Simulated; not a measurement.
Start from Pd in the fcc (Cu type) structure (space group Fm-3m, No. 225; a = 3.9453 Å; relaxed with 0.1 eV smearing). Axes: x, y, z lie along the cube axes.

Method: PBE (plane waves to 420 eV, PAW, without spin-orbit coupling), earlier PAW set.

A first run, uniaxial strain ε_xx = −2.50 %, gives secant values C11 ≈ 220 GPa and C12 ≈ 160 GPa from its stress. A second run applies isotropic strain +2.93 %.

Problem. What does linear elasticity predict for the bulk modulus −ΔP/(ΔV/V₀) in the second run, and what does the run give?

Solution. Linear elasticity: (C11 + 2 C12)/3 = 180 GPa. The run gives 130 GPa; any difference comes from nonlinear terms at these strains and numerical noise.

No phonon test of stability was made. All final runs are without spin polarisation. Pd lies near a magnetic instability that expansion can trigger; it was not tested.

The program is a first-principles code.
